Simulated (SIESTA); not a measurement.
Worked example: self-consistent single point of Si (Cmcm, 4 atoms in the cell) in SIESTA.

Level of theory: GGA PBE, numerical atomic orbitals DZP, PseudoDojo PBE standard norm-conserving potentials (rewritten from UPF to PSML) (SIESTA 5.4.2).

```yaml
crystal:
  lattice:
    - [1.72402, -5.18994, 0.00000]
    - [1.72402, 5.18994, 0.00000]
    - [0.00000, 0.00000, 3.47753]
  atoms:
    - { symbol: Si, position: [0.90614, 0.09386, 0.75000] }
    - { symbol: Si, position: [0.09386, 0.90614, 0.25000] }
    - { symbol: Si, position: [0.66462, 0.33538, 0.75000] }
    - { symbol: Si, position: [0.33538, 0.66462, 0.25000] }
```

Reference input (self-consistent single point, DFT, GGA PBE, numerical atomic orbitals DZP, PseudoDojo PBE standard norm-conserving potentials (rewritten from UPF to PSML)): XC.functional = GGA; XC.authors = PBE; potentials = PseudoDojo PBE standard; PAO.BasisSize = DZP; PAO.EnergyShift = 0.005 Ry; MeshCutoff = 300 Ry; kgrid.MonkhorstPack = 7 7 7 shifted by 0.5 0.5 0.5; OccupationFunction = FD; ElectronicTemperature = 100 meV; MaxSCFIterations = 150; SCF.Mixer.Method = Pulay; SCF.Mixer.Weight = 0.1. This run's input differs from it in these lines:

```diff
@@ -29,8 +29,8 @@
 %block kgrid.MonkhorstPack
-    7   0   0  0.5
-    0   7   0  0.5
-    0   0   7  0.5
+    8   0   0  0.5
+    0   8   0  0.5
+    0   0   8  0.5
 %endblock kgrid.MonkhorstPack
 OccupationFunction           FD
-ElectronicTemperature        100.0 meV
+ElectronicTemperature        30.0 meV
```

Output, abridged:

```
        iscf     Eharris(eV)        E_KS(eV)     FreeEng(eV)     dDmax    Ef(eV) dHmax(eV)
   scf:    1     -444.407304     -458.291101     -458.297068  0.943309 -4.990202  0.187850
   scf:    2     -458.303153     -458.297310     -458.303259  0.006411 -4.992856  0.156911
   scf:    3     -458.315914     -458.307899     -458.313753  0.019996 -5.002724  0.096699
   scf:    4     -458.312134     -458.310338     -458.316094  0.016692 -5.016342  0.027324
   scf:    5     -458.310753     -458.310571     -458.316373  0.011733 -5.025866  0.006256
   [... 2 lines left out ...]
   scf:    8     -458.310591     -458.310590     -458.316385  0.000077 -5.026477  0.000847
   scf:    9     -458.310591     -458.310591     -458.316385  0.000030 -5.026488  0.000254
   scf:   10     -458.310591     -458.310591     -458.316385  0.000021 -5.026463  0.000003
   scf:   11     -458.310591     -458.310591     -458.316385  0.000001 -5.026462  0.000009
SCF Convergence by DM+H criterion
max |DM_out - DM_in|         :     0.0000005220
max |H_out - H_in|      (eV) :     0.0000087280
SCF cycle converged after 11 iterations

Using DM_out to compute the final energy and forces

siesta: E_KS(eV) =             -458.3106

siesta: E_KS - E_eggbox =      -458.3106

siesta: Atomic forces (eV/Ang):
     1    0.000000    0.038874    0.000000
     2   -0.000000   -0.038874    0.000000
     3    0.000000   -0.005051   -0.000000
     4   -0.000000    0.005051   -0.000000
   Tot    0.000000   -0.000000    0.000000
   Max    0.038874
   Res    0.016004    sqrt( Sum f_i^2 / 3N )
   Max    0.038874    constrained

Stress tensor Voigt[x,y,z,yz,xz,xy] (kbar):      -28.17        0.35       -2.11        0.00       -0.00        0.00
(Free)E + p*V (eV/cell)     -457.9288
   [... lines left out ...]
siesta: FreeEng =      -458.316385
siesta: Cell volume =         62.230699 Ang**3
siesta:           9.97868576         12.64332812  kBar
   [... lines left out ...]
              0.123   0.184   0.121   0.190   0.157
   2  4.023   1.226   0.174   0.114   0.132   0.236   0.486   0.480   0.401
   [... 5 lines left out ...]

mulliken: Qtot =       16.000

Mulliken Atomic Populations:
Atom #   charge [q] valence [e]  Species
     1    -0.023092    4.023092  Si
     2    -0.023092    4.023092  Si
     3     0.023092    3.976908  Si
     4     0.023092    3.976908  Si
 Total     0.000000
```

The run converged in 11 iterations. Against the reference run the free energy goes down by 3.2 meV/atom, the pressure goes from 1.25 to 1.00 GPa and the largest force goes from 0.092 to 0.039 eV/Å. Mesh and smearing change together here. Less smearing alone would raise the free energy, so its fall comes from the k-mesh. Neither run is shown to be converged in k-points, and the smaller force is no sign of a better structure.

The starting cell comes from a database of computed structures (which also holds hypothetical and non-ambient phases and stackings), without a prior relaxation at this level. Values carry the incompleteness of an atom-centred basis.

Cost on one core of a shared machine: roughly 70 s.
